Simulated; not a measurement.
# Pressure series in La2O3

Start from La2O3 (space group P-3m1, No. 164; a = 3.906 Å, c = 6.040 Å).

Cell and atoms are relaxed at each pressure.

Method: DFT with PBEsol, PAW potentials and a 420 eV plane-wave cutoff, without spin-orbit coupling.

```json
[
 {"change": "base", "lattice parameter a": "3.906 Å", "band gap": "3.77 eV", "electron mass": "1.3 mₑ (at K)", "smallest direct gap": "3.86 eV"},
 {"change": "pressure −2 GPa", "lattice parameter a": "3.919 Å", "band gap": "3.77 eV", "electron mass": "1.4 mₑ (at K)", "smallest direct gap": "3.86 eV"},
 {"change": "pressure −1 GPa", "lattice parameter a": "3.912 Å", "band gap": "3.77 eV", "electron mass": "1.3 mₑ (at K)", "smallest direct gap": "3.86 eV"},
 {"change": "pressure 3 GPa", "lattice parameter a": "3.890 Å", "band gap": "3.77 eV", "electron mass": "1.3 mₑ (at K)", "smallest direct gap": "3.85 eV"},
 {"change": "pressure 7 GPa", "lattice parameter a": "3.873 Å", "band gap": "3.75 eV", "electron mass": "1.2 mₑ (at K)", "smallest direct gap": "3.84 eV"},
 {"change": "pressure 15 GPa", "lattice parameter a": "3.849 Å", "band gap": "3.69 eV", "electron mass": "1.1 mₑ (at K)", "smallest direct gap": "3.82 eV"},
 {"change": "pressure 30 GPa", "lattice parameter a": "3.810 Å", "band gap": "3.61 eV", "electron mass": "1.1 mₑ along c, 1.0 mₑ across (at K)", "smallest direct gap": "3.77 eV"},
 {"change": "pressure 50 GPa", "lattice parameter a": "3.754 Å", "band gap": "3.60 eV", "electron mass": "1.2 mₑ along c, 1.0 mₑ across (at K)", "smallest direct gap": "3.72 eV"},
 {"change": "pressure 75 GPa", "lattice parameter a": "3.688 Å", "band gap": "3.56 eV", "electron mass": "1.1 mₑ along c, 1.0 mₑ across (at K)", "smallest direct gap": "3.67 eV"},
 {"change": "pressure 100 GPa", "lattice parameter a": "3.630 Å", "band gap": "3.46 eV", "electron mass": "–", "smallest direct gap": "3.61 eV"}
]
```

Load acts through the strain it causes; cell and atoms are relaxed under it. Effective masses come from finite differences of ±0.01 Å⁻¹. No phonon test of stability was made. No other phases were tried under pressure.
